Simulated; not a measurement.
The complex Mo vacancy + Zr on the Mo site in bcc Mo (the Mo site; Mo 2.74 Å away) and its isolated parts, neutral cells.

Method: PBE, PAW (plane waves to 420 eV). Cell and caveats: 54-site cell; 4×4×4 shifted k-points; finite-size errors of tenths of an eV; the relaxation kept the symmetry of the starting site.

| defect | charge | E_f, elements as references (eV) |
|---|---|---|
| Mo vacancy | 0 | 2.96 |
| Zr on the Mo site | 0 | 0.00 |

Is the complex bound, and by how much?

The complex has E_f = 2.57 eV: 2.96 + 0.00 − (2.57) = 0.39 eV, bound.
